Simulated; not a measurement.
Sn on the O site in litharge SnO

The numbers are results of PBE-D3(BJ), PAW (plane waves to 420 eV), not measurements. A supercell of 72 sites (3×3×2 repeats of a cell of 4 atoms) was used; the energies come from a 2×2×2 shifted sampling of its zone. Site at the start: the O site. A cell of this size leaves errors of a few tenths of an eV. PBE closes or nearly closes this host's gap, so even the neutral cell can hold carriers in host bands. Spin–orbit coupling is left out, which matters for these heavy elements. Each state is the lowest found from its start.

Formation energies E_f are those of the neutral cell. Chemical conditions: O-rich (Δμ(O) = 0.00 eV, Δμ(Sn) = -2.63 eV; only phases computed here count, gases as isolated molecules at 0 K); Sn-rich (Δμ(O) = -2.63 eV, Δμ(Sn) = 0.00 eV; only phases computed here count, gases as isolated molecules at 0 K). Reference phases: O: O2 molecule in a box, Sn: beta tin. SnO2 isn't among the phases counted. SnO would oxidise to it at the O-rich limit, so that column is a formal bound outside the range where SnO is stable.

In at least one state atoms left their starting sites on relaxation (a large move, or an atom on the emptied site), so the name describes the start.

```
charge         moment (μB)  largest move off a lattice site (Å)  E_f, O-rich (eV)  E_f, Sn-rich (eV)  above the lowest spin state (eV)
------  ------------------  -----------------------------------  ----------------  -----------------  --------------------------------
0                      0.0                                 1.48              9.14               3.88                              0.00
0       not spin-polarised                                 1.48              9.14               3.88                              0.00
```

Starting moments that weren't kept: charge 0 began with 2 μB and ended with 0.0.

All states together cost roughly 6 core-hours.
